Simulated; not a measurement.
Start of a relaxation of (CdS)9/(CdSe)9 zinc blende (110) superlattice on CdSe (CdS and CdSe held in this type, which need not be the stable form):

```yaml
crystal:
  lattice:
    - [4.38166, 0.00000, 0.00000]
    - [0.00000, 6.19481, 0.00000]
    - [0.00000, 0.00000, 37.97757]
  atoms:
    - { symbol: Cd, position: [0.00000, 0.00000, 0.00000] }
    - { symbol: S, position: [0.50000, 0.25000, 0.00000] }
    - { symbol: Cd, position: [0.50000, 0.50000, 0.05342] }
    - { symbol: S, position: [0.00000, 0.75000, 0.05342] }
    - { symbol: Cd, position: [0.00000, 0.00000, 0.10685] }
    - { symbol: S, position: [0.50000, 0.25000, 0.10685] }
    - { symbol: Cd, position: [0.50000, 0.50000, 0.16027] }
    - { symbol: S, position: [0.00000, 0.75000, 0.16027] }
    - { symbol: Cd, position: [0.00000, 0.00000, 0.21369] }
    - { symbol: S, position: [0.50000, 0.25000, 0.21369] }
    - { symbol: Cd, position: [0.50000, 0.50000, 0.26712] }
    - { symbol: S, position: [0.00000, 0.75000, 0.26712] }
    - { symbol: Cd, position: [0.00000, 0.00000, 0.32054] }
    - { symbol: S, position: [0.50000, 0.25000, 0.32054] }
    - { symbol: Cd, position: [0.50000, 0.50000, 0.37397] }
    - { symbol: S, position: [0.00000, 0.75000, 0.37397] }
    - { symbol: Cd, position: [0.00000, 0.00000, 0.42739] }
    - { symbol: S, position: [0.50000, 0.25000, 0.42739] }
    - { symbol: Cd, position: [0.50000, 0.50000, 0.48294] }
    - { symbol: Se, position: [0.00000, 0.75000, 0.48294] }
    - { symbol: Cd, position: [0.00000, 0.00000, 0.54063] }
    - { symbol: Se, position: [0.50000, 0.25000, 0.54063] }
    - { symbol: Cd, position: [0.50000, 0.50000, 0.59832] }
    - { symbol: Se, position: [0.00000, 0.75000, 0.59832] }
    - { symbol: Cd, position: [0.00000, 0.00000, 0.65601] }
    - { symbol: Se, position: [0.50000, 0.25000, 0.65601] }
    - { symbol: Cd, position: [0.50000, 0.50000, 0.71369] }
    - { symbol: Se, position: [0.00000, 0.75000, 0.71369] }
    - { symbol: Cd, position: [0.00000, 0.00000, 0.77138] }
    - { symbol: Se, position: [0.50000, 0.25000, 0.77138] }
    - { symbol: Cd, position: [0.50000, 0.50000, 0.82907] }
    - { symbol: Se, position: [0.00000, 0.75000, 0.82907] }
    - { symbol: Cd, position: [0.00000, 0.00000, 0.88676] }
    - { symbol: Se, position: [0.50000, 0.25000, 0.88676] }
    - { symbol: Cd, position: [0.50000, 0.50000, 0.94444] }
    - { symbol: Se, position: [0.00000, 0.75000, 0.94444] }
```

Calculation: PBE (plane waves to 420 eV, PAW). Spin–orbit coupling is left out. Its k-point mesh 6×4×1, Fermi–Dirac width 0.01 eV.

Held fixed: cell quantities a, b, angles; free forces relaxed under 0.02 eV/Å.

What does it relax into, and how much energy is released?

The energy falls by 0.143 eV, and the end has space group Pmm2, which the start had and the run cannot lower.

```yaml
crystal:
  lattice:
    - [4.38166, 0.00000, 0.00000]
    - [0.00000, 6.19481, 0.00000]
    - [0.00000, 0.00000, 37.85481]
  atoms:
    - { symbol: Cd, position: [0.00000, 0.01376, 0.00115] }
    - { symbol: S, position: [0.50000, 0.24631, 0.00078] }
    - { symbol: Cd, position: [0.50000, 0.51249, 0.05371] }
    - { symbol: S, position: [0.00000, 0.74769, 0.05405] }
    - { symbol: Cd, position: [0.00000, 0.01164, 0.10726] }
    - { symbol: S, position: [0.50000, 0.24795, 0.10701] }
    - { symbol: Cd, position: [0.50000, 0.51088, 0.16037] }
    - { symbol: S, position: [0.00000, 0.74743, 0.16042] }
    - { symbol: Cd, position: [0.00000, 0.01101, 0.21369] }
    - { symbol: S, position: [0.50000, 0.24744, 0.21369] }
    - { symbol: Cd, position: [0.50000, 0.51088, 0.26702] }
    - { symbol: S, position: [0.00000, 0.74743, 0.26697] }
    - { symbol: Cd, position: [0.00000, 0.01164, 0.32013] }
    - { symbol: S, position: [0.50000, 0.24795, 0.32037] }
    - { symbol: Cd, position: [0.50000, 0.51249, 0.37368] }
    - { symbol: S, position: [0.00000, 0.74769, 0.37334] }
    - { symbol: Cd, position: [0.00000, 0.01376, 0.42623] }
    - { symbol: S, position: [0.50000, 0.24631, 0.42661] }
    - { symbol: Cd, position: [0.50000, 0.49312, 0.48160] }
    - { symbol: Se, position: [0.00000, 0.74620, 0.48225] }
    - { symbol: Cd, position: [0.00000, 0.99453, 0.54029] }
    - { symbol: Se, position: [0.50000, 0.24549, 0.53990] }
    - { symbol: Cd, position: [0.50000, 0.49530, 0.59781] }
    - { symbol: Se, position: [0.00000, 0.74523, 0.59813] }
    - { symbol: Cd, position: [0.00000, 0.99603, 0.65589] }
    - { symbol: Se, position: [0.50000, 0.24594, 0.65579] }
    - { symbol: Cd, position: [0.50000, 0.49582, 0.71369] }
    - { symbol: Se, position: [0.00000, 0.74576, 0.71369] }
    - { symbol: Cd, position: [0.00000, 0.99603, 0.77150] }
    - { symbol: Se, position: [0.50000, 0.24594, 0.77160] }
    - { symbol: Cd, position: [0.50000, 0.49530, 0.82958] }
    - { symbol: Se, position: [0.00000, 0.74523, 0.82926] }
    - { symbol: Cd, position: [0.00000, 0.99453, 0.88710] }
    - { symbol: Se, position: [0.50000, 0.24549, 0.88749] }
    - { symbol: Cd, position: [0.50000, 0.49312, 0.94578] }
    - { symbol: Se, position: [0.00000, 0.74620, 0.94514] }
```
